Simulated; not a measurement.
**How the lattice parameter a of MoTe2 (P-3m1, No. 164, 12 atoms in the cell: a slab of four MoTe2 layers with vacuum between its periodic copies, not a bulk crystal; start mp-1030319; a measured phase of this formula has another space group) moves with the method**

No measured value is used here.

```
level (code)     value (Å)
---------------  ---------
LDA         3.471
PBEsol          …
r²SCAN      3.563
```

Q: Fill in the missing entries.

A: 
- PBEsol, value (Å): 3.493

Cutoffs differ between the levels. The program's density-functional and Hartree–Fock values are scalar-relativistic unless marked +SOC, with PAW data made under PBE.

A start named mp-… is a Materials Project structure, which need not be a measured phase.
